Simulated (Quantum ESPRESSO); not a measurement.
Troubleshooting Quantum ESPRESSO: a failed run on Mg₃MoN₄ (Pmn2_1, 16 atoms in the cell). The aim is a self-consistent single point with DFT, PBEsol, plane waves, GBRV 1.5 ultrasoft (PBESOL) pseudopotentials.

Cell that was meant: a = 6.7268 Å, b = 5.8148 Å, c = 5.2351 Å, α = 90.00°, β = 90.00°, γ = 90.00°.

Part of the input:

```fortran
/
&system
   ibrav = 0,
   nat = 15,
   ntyp = 3,
   ecutwfc = 40,
   ecutrho = 320,
```

Output, abridged:

```
     Self-consistent Calculation

     iteration #  1     ecut=    40.00 Ry     beta= 0.30

     negative rho (up, down):  1.074E-04 0.000E+00

     WARNING: integrated charge=   122.70000000, expected=   123.00000000

 %%%%%%%%%%%%%%%%%%%%%%%%%%%%%%%%%%%%%%%%%%%%%%%%%%%%%%%%%%%%%%%%%%%%%%%%%%%%%%
     Error in routine electrons (1):
     charge is wrong: smearing is needed
 %%%%%%%%%%%%%%%%%%%%%%%%%%%%%%%%%%%%%%%%%%%%%%%%%%%%%%%%%%%%%%%%%%%%%%%%%%%%%%

     stopping ...
```

### Question
Read the log: what does the program object to, and what is the fix?

### Answer
The fault is an atom count that does not match the list of atoms; the program ignores the last N atom and runs on with 123 electrons. What it objects to is the charge: with fixed occupations and no spin polarisation, an odd number of electrons can't fill whole bands. The smearing that it asks for would leave the atom missing. To fix it, make the count match the list. The program stopped with an error at about iteration 1.

The sound input it was made from differs as follows (other fixes are possible):
```diff
-   nat = 15,
+   nat = 16,
```

With that input, the run converged in 16 iterations: free energy E − TS -16206.4152 eV; top of the valence band (on the code's own zero) 7.24 eV; gap on the k-point mesh 3.08 eV; pressure -0.47 GPa; largest force (vector length) 0.071 eV/Å (DFT, PBEsol, plane waves, GBRV 1.5 ultrasoft (PBESOL) pseudopotentials).

On the sound input: the starting cell comes from a database of computed structures (which also holds hypothetical and non-ambient phases and stackings), without a prior relaxation at this level.
